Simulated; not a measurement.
Point defect S on the N site (broken-bond start) in metastable zinc-blende AlN

All values below come from PBE, PAW (plane waves to 420 eV). The supercell holds 64 host sites (2×2×2 repeats of the unit cell), with a 2×2×2 shifted k-point sampling for the final energies. Sites at the start: the N site; started 0.95 Å off site, one bond broken. In all three charge states S relaxed back onto the N site, with four equal bonds to Al; the largest moves in the table are those of these Al neighbours, outwards. Energies of charged states are corrected for periodic images (point charge plus alignment at distant sites). Dielectric constants: PBE linear response of the host. Host gap at this level: 3.31 eV. A cell of this size leaves errors of a few tenths of an eV. The semilocal functional narrows the gap, so deep levels can fall outside it. Spin–orbit coupling is left out. Each state is the lowest found from its start.

```json
[
 {"charge": "+1", "moment (μB)": "not spin-polarised", "largest move off a lattice site (Å)": "0.31", "image correction with alignment (eV)": "0.42"},
 {"charge": "0*", "moment (μB)": "1.0", "largest move off a lattice site (Å)": "0.33", "image correction with alignment (eV)": "–"},
 {"charge": "−1*", "moment (μB)": "not spin-polarised", "largest move off a lattice site (Å)": "0.35", "image correction with alignment (eV)": "–"}
]
```

* At this level the carrier isn't localised at the defect: at charge 0 electrons occupy the conduction band; at charge −1 electrons occupy the conduction band. Such a state is shallow or no state of the defect, and this cell gives it no level.

No other site or start that was run ended lower by more than 0.1 eV.

Flagged in the runs: a doubtful potential alignment.
